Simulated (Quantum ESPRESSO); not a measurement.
**Quantum ESPRESSO run on CaSi3Pt (I4mm, 5 atoms in the cell): self-consistent single point**

Method of the run: LDA (PZ), GBRV 1.5 ultrasoft (LDA) pseudopotentials (plane waves; Quantum ESPRESSO).

Input as run:

```fortran
&control
   calculation = 'scf'
   prefix = 'scf'
   outdir = './tmp'
   pseudo_dir = './'
   tprnfor = .true.
   tstress = .true.
/
&system
   ibrav = 7
   celldm(1) = 7.9940328360
   celldm(3) = 2.326878253346
   nat = 5
   ntyp = 3
   ecutwfc = 40
   ecutrho = 320
   occupations = 'smearing'
   smearing = 'fermi-dirac'
   degauss = 0.0099958
/
&electrons
   conv_thr = 1e-10
   mixing_beta = 0.5
/
ATOMIC_SPECIES
Ca    40.0780  ca_lda_v1.uspp.F.UPF
Si    28.0850  si_lda_v1.uspp.F.UPF
Pt   195.0840  pt_lda_v1.4.uspp.F.UPF
ATOMIC_POSITIONS crystal
Ca    0.0000000000    0.0020100000    0.0020100000
Si    0.0000000000    0.4024100000    0.4024100000
Si   -0.5000000000    0.7613600000    0.2613600000
Si   -0.5000000000    0.2613600000    0.7613600000
Pt    0.0000000000    0.6442700000    0.6442700000
K_POINTS automatic
9 9 9  0 0 0
```

Output (repeated stretches shortened):

```
     G-vector sticks info
     --------------------
     sticks:   dense  smooth     PW     G-vecs:    dense   smooth      PW
     Sum        2051    1025    319                57433    20217    3469

     bravais-lattice index     =            7
     lattice parameter (alat)  =       7.9940  a.u.
     unit-cell volume          =     594.3489 (a.u.)^3
     number of atoms/cell      =            5
     number of atomic types    =            3
     number of electrons       =        38.00
     number of Kohn-Sham states=           23
     kinetic-energy cutoff     =      40.0000  Ry
     charge density cutoff     =     320.0000  Ry
     scf convergence threshold =      1.0E-10
     mixing beta               =       0.5000
     number of iterations used =            8  plain     mixing
     Exchange-correlation=  SLA  PZ   NOGX NOGC
                           (   1   1   0   0   0   0   0)

     crystal axes: (cart. coord. in units of alat)
               a(1) = (   0.500000  -0.500000   1.163439 )
               a(2) = (   0.500000   0.500000   1.163439 )
               a(3) = (  -0.500000  -0.500000   1.163439 )

     reciprocal axes: (cart. coord. in units 2 pi/alat)
               b(1) = (  1.000000 -1.000000  0.000000 )
               b(2) = (  0.000000  1.000000  0.429760 )
               b(3) = ( -1.000000  0.000000  0.429760 )

     ./ca_lda_v1.uspp.F.UPF
     Pseudo is Ultrasoft + core correction, Zval = 10.0
     Using radial grid of  845 points,  6 beta functions with:
     Q(r) pseudized with  8 coefficients,  rinner =    1.500   1.500   1.500
                                                       1.500   1.500

     ./si_lda_v1.uspp.F.UPF
     Pseudo is Ultrasoft + core correction, Zval =  4.0
     Using radial grid of  899 points,  6 beta functions with:
     Q(r) pseudized with  8 coefficients,  rinner =    0.900   0.900   0.900
                                                       0.900   0.900

     ./pt_lda_v1.4.uspp.F.UPF
     Pseudo is Ultrasoft + core correction, Zval = 16.0
     Using radial grid of  985 points,  6 beta functions with:
     Q(r) pseudized with  8 coefficients,  rinner =    1.300   1.300   1.300
                                                       1.300   1.300

     atomic species   valence    mass     pseudopotential
     Ca               10.00    40.07800     Ca( 1.00)
     Si                4.00    28.08500     Si( 1.00)
     Pt               16.00   195.08400     Pt( 1.00)

      8 Sym. Ops. (no inversion) found

   Cartesian axes

     site n.     atom                  positions (alat units)
         1        Ca     tau(   1) = (   0.0000000   0.0000000   0.0046770  )
         2        Si     tau(   2) = (   0.0000000   0.0000000   0.9363591  )
         3        Si     tau(   3) = (   0.0000000   0.5000000   0.6081529  )
         4        Si     tau(   4) = (  -0.5000000   0.0000000   0.6081529  )
         5        Pt     tau(   5) = (   0.0000000   0.0000000   1.4991379  )

     number of k points=    75  Fermi-Dirac smearing, width (Ry)=  0.0100
                       cart. coord. in units 2pi/alat
        k(    1) = (   0.0000000   0.0000000   0.0000000), wk =   0.0027435
        k(    2) = (  -0.1111111   0.0000000   0.0477511), wk =   0.0219479
        k(    3) = (  -0.2222222   0.0000000   0.0955023), wk =   0.0219479
   [... 72 lines left out ...]

     Dense  grid:    57433 G-vectors     FFT dimensions: (  64,  64,  64)

     Smooth grid:    20217 G-vectors     FFT dimensions: (  45,  45,  45)

     Initial potential from superposition of free atoms

     starting charge      37.4935, renormalised to      38.0000

     negative rho (up, down):  1.804E-01 0.000E+00

     Self-consistent Calculation

     iteration #  1     ecut=    40.00 Ry     beta= 0.50
     Davidson diagonalization with overlap
     ethr =  1.00E-02,  avg # of iterations =  2.9

     negative rho (up, down):  1.661E-01 0.000E+00

     total energy              =    -313.72030759 Ry
     estimated scf accuracy    <       2.26901753 Ry

     iteration #  2     ecut=    40.00 Ry     beta= 0.50
     Davidson diagonalization with overlap
     ethr =  5.97E-03,  avg # of iterations =  3.0

     negative rho (up, down):  1.702E-01 0.000E+00

     total energy              =    -314.56476360 Ry
     estimated scf accuracy    <       2.97099840 Ry

     iteration #  3     ecut=    40.00 Ry     beta= 0.50
     Davidson diagonalization with overlap
     ethr =  5.97E-03,  avg # of iterations =  2.0

     negative rho (up, down):  1.697E-01 0.000E+00

     total energy              =    -314.82739424 Ry
     estimated scf accuracy    <       0.14453914 Ry

   [... 8 blocks of this kind left out ...]

     iteration # 12     ecut=    40.00 Ry     beta= 0.50
     Davidson diagonalization with overlap
     ethr =  9.14E-12,  avg # of iterations =  1.7

     negative rho (up, down):  1.687E-01 0.000E+00

     total energy              =    -314.87543294 Ry
     estimated scf accuracy    <          1.9E-10 Ry

     iteration # 13     ecut=    40.00 Ry     beta= 0.50
     Davidson diagonalization with overlap
     ethr =  5.03E-13,  avg # of iterations =  3.5

     negative rho (up, down):  1.687E-01 0.000E+00

     End of self-consistent calculation

          k = 0.0000 0.0000 0.0000 (  2519 PWs)   bands (ev):

   -42.3825 -42.3583 -42.3583 -29.1722 -10.5177 -10.4301 -10.4301  -0.9097
     4.2793   4.3561   5.5166   5.5166   6.7895   7.2156   7.7823   8.3325
     9.1395   9.1395  11.5302  11.5497  11.5497  13.1717  14.7921

          k =-0.1111 0.0000 0.0478 (  2516 PWs)   bands (ev):

   -42.3824 -42.3585 -42.3583 -29.1719 -10.5173 -10.4364 -10.4297  -0.7964
     4.0856   4.3209   5.4804   5.5558   6.7661   7.1492   7.7557   8.3836
     9.1789   9.4178  10.9051  11.4262  11.8745  13.5108  14.8101

   [... 73 blocks of this kind left out ...]

     the Fermi energy is    11.3004 ev

!    total energy              =    -314.87543294 Ry
     estimated scf accuracy    <          4.9E-11 Ry
     smearing contrib. (-TS)   =      -0.00645622 Ry
     internal energy E=F+TS    =    -314.86897671 Ry

     The total energy is F=E-TS. E is the sum of the following terms:
     one-electron contribution =    -102.90212935 Ry
     hartree contribution      =      69.58901666 Ry
     xc contribution           =     -81.69776772 Ry
     ewald contribution        =    -199.85809629 Ry

     convergence has been achieved in  13 iterations

     negative rho (up, down):  1.687E-01 0.000E+00

     Forces acting on atoms (cartesian axes, Ry/au):

     atom    1 type  1   force =     0.00000000    0.00000000   -0.00125582
     atom    2 type  2   force =     0.00000000    0.00000000    0.00343950
     atom    3 type  2   force =    -0.00000000    0.00000000   -0.00204945
     atom    4 type  2   force =     0.00000000    0.00000000   -0.00204945
     atom    5 type  3   force =     0.00000000    0.00000000    0.00191523

     Total force =     0.005047     Total SCF correction =     0.000007

     negative rho (up, down):  1.687E-01 0.000E+00
          total   stress  (Ry/bohr**3)                   (kbar)     P=      -42.85
  -0.00027082  -0.00000000   0.00000000          -39.84       -0.00        0.00
  -0.00000000  -0.00027082   0.00000000           -0.00      -39.84        0.00
   0.00000000   0.00000000  -0.00033223            0.00        0.00      -48.87

   JOB DONE.
```

The run converged in 13 iterations.

The starting cell comes from a database of computed structures (which also holds hypothetical and non-ambient phases and stackings), without a prior relaxation at this level. Spin polarisation is off. With a pressure of about -4 GPa the cell is away from its equilibrium volume at this level.

Cost on one core of a shared machine: roughly 2 min.
